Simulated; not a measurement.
A self-consistent single point of CaZrN2 (R3m, 4 atoms in the cell) with the unnamed code.

Method: LDA (PW92), default PAW files made with PBE (plane waves; the unnamed code).

The change in words: lattice scaled by 0.98; basis.ecutrho_ratio: default → 2. Reference geometry:
```
CELL_PARAMETERS angstrom
      1.64881     0.95194     5.57866
     -1.64881     0.95194     5.57866
      0.00000    -1.90388     5.57866
ATOMIC_POSITIONS crystal
  Ca 0.00299 0.00299 0.00299
  Zr 0.50000 0.50000 0.50000
  N  0.23812 0.23812 0.23812
  N  0.76188 0.76188 0.76188
```

Reference input (self-consistent single point, DFT, LDA (PW92), plane waves, default PAW files made with PBE): basis.ecutwfc = 420 eV; kpoints.mp_grid.grid = 9 9 9; hamiltonian.xc = lda; hamiltonian.pseudopotentials = {kind: paw} (the program's default PAW files); scf.occupations.method = fermi_dirac; scf.occupations.width = 0.02 eV. This run's input differs from it in these lines:

Unnamed-code input:
```diff
@@ -2,5 +2,5 @@
   lattice:
-    - [1.648805, 0.951937, 5.578660]
-    - [-1.648805, 0.951937, 5.578660]
-    - [0.000000, -1.903876, 5.578660]
+    - [1.615829, 0.932898, 5.467087]
+    - [-1.615829, 0.932898, 5.467087]
+    - [0.000000, -1.865798, 5.467087]
   atoms:
@@ -12,2 +12,3 @@
   ecutwfc: 420.0 eV
+  ecutrho_ratio: 2
 kpoints:
```

Output (repeated stretches shortened):

```
SCF iter   1: F=—  HF=-6604.748665 eV  |F-HF|=—  |Δ(HF+E_count)|=         —  Δρ=1.27e-2  dr2=9.14e-2  ethr=1.77e-3  ⟨swp⟩=7.2  Hψ=9744  notcnv=0
all-band conjugate gradients solve this SCF's bands
preconditioner: auto → none
SCF iter   2: F=—  HF=-6604.726545 eV  |F-HF|=—  |Δ(HF+E_count)|=   2.21e-2  Δρ=3.55e-3  dr2=6.32e-3  ethr=2.86e-4  ⟨swp⟩=2.1  Hψ=3125  notcnv=0
SCF iter   3: F=—  HF=-6604.725342 eV  |F-HF|=—  |Δ(HF+E_count)|=   1.20e-3  Δρ=1.62e-3  dr2=2.14e-3  ethr=1.97e-5  ⟨swp⟩=2.6  Hψ=3036  notcnv=0
SCF iter   4: F=—  HF=-6604.724854 eV  |F-HF|=—  |Δ(HF+E_count)|=   4.88e-4  Δρ=7.49e-4  dr2=1.11e-4  ethr=6.68e-6  ⟨swp⟩=2.0  Hψ=2541  notcnv=0
SCF iter   5: F=—  HF=-6604.724831 eV  |F-HF|=—  |Δ(HF+E_count)|=   2.38e-5  Δρ=1.19e-4  dr2=3.93e-6  ethr=3.47e-7  ⟨swp⟩=2.0  Hψ=2341  notcnv=0
SCF iter   6: F=—  HF=-6604.724831 eV  |F-HF|=—  |Δ(HF+E_count)|=   4.20e-7  Δρ=1.79e-5  dr2=9.28e-8  ethr=3.13e-10  ⟨swp⟩=3.1  Hψ=7008  notcnv=0
SCF iter   7: F=-6604.724831 eV  HF=-6604.724831 eV  |F-HF|=5.93e-9  |Δ(HF+E_count)|=   3.00e-9  Δρ=4.95e-6  dr2=1.22e-8  ethr=2.90e-10  ⟨swp⟩=2.5  Hψ=6033  notcnv=0
SCF 1 converged in 7 iterations: F = -6604.724831 eV  dr2 = 1.22e-8
Free energy (F): -6604.724831 eV
Internal energy: -6604.724830 eV  (E = F + TS)
E sigma→0 (E₀):  -6604.724831 eV
Entropy (-TS):   -0.000001 eV (-0.000 meV/atom)
Fermi energy:    12.852571 eV
--- Forces (eV/Å), atoms counted from 1 ---
  atom   1  Ca     0.00000000     0.00000004    -0.67590893
  atom   2  Zr     0.00000000    -0.00000004     0.68669293
  atom   3  N      0.00000000    -0.00000002     0.36879600
  atom   4  N      0.00000000     0.00000002    -0.37954499
--- Stress (GPa, compression-positive) ---
        6.273337       0.000000      -0.000000
        0.000000       6.273337       0.000000
       -0.000000       0.000000       5.408564
  P = ⅓ Tr σ = 5.9851 GPa (59.851 kbar)
  The stress holds the Pulay correction, which leaves out the density cutoff's part. Without it, at fixed plane waves, as pw.x and ABINIT print it …
settings of this run that can trade accuracy for cost: basis.ecutrho_ratio < 4. Do not mix this run's numbers with those of runs without the same settings …
```

The run converged in 7 iterations. Against the reference run the free energy falls by 2.0 meV/atom, the pressure goes from -6.08 to 5.99 GPa, the largest force goes from 0.626 to 0.687 eV/Å and the gap on the mesh goes from 0.428 to 0.350 eV. These differences mix the compression with the lower density cutoff. The small fall in energy in particular can't be read as the effect of compression, since the lower density cutoff shifts the total energy too. The full log also holds: “WARN basis.ecutrho_ratio = 2 (ecutrho = 840 eV) is below the records' recommended cutoff”.

The starting cell comes from a database of computed structures (which also holds hypothetical and non-ambient phases and stackings), without a prior relaxation at this level. Its lattice was rescaled by up to half a per cent. One atom was moved a little off its site on purpose. For this run, on top of that: lattice scaled by 0.98. The unnamed code's pressure includes its estimate of the finite-basis (Pulay) stress. The density cutoff lies below the one recommended for these files.
